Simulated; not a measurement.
Junctions of ZnS and CdS (0001), wurtzite type (ZnS held in this type, which need not be the stable form), 6/6 superlattices on the lattice of CdS with an added in-plane strain; offsets are CdS less ZnS, HSE06 edges on the PBE line-up. Strains without a usable line-up are left out.

Values marked by level come from PBE (plane waves to 420 eV, PAW); HSE06 (plane waves to 420 eV, PAW). Geometries and values that name no level are of the first. Scalar-relativistic, without spin–orbit coupling; PBE gaps are too small against experiment. HSE06 ran on meshes of its own (6×6×4, 6×6×3); its edges and gaps are taken over the mesh and over extra points off it, mostly where PBE has its edges.

```json
[
 {"lattice": "CdS", "added strain (%)": "-2", "conduction offset (eV)": "-0.46"},
 {"lattice": "CdS", "added strain (%)": "-1", "conduction offset (eV)": "-0.38"},
 {"lattice": "CdS", "added strain (%)": "0", "conduction offset (eV)": "withheld"},
 {"lattice": "CdS", "added strain (%)": "2", "conduction offset (eV)": "-0.23"},
 {"lattice": "CdS", "added strain (%)": "3", "conduction offset (eV)": "-0.20"}
]
```

Problem. Fit y = a + b x to the rows shown by least squares, with x the second column and y the third, and predict the withheld row.

Solution. The fit gives a = -0.343 and b = 0.0515, with a root-mean-square miss of 0.013 on the rows shown. At x = 0 it predicts -0.34; the run gives -0.32, a miss of -0.02.
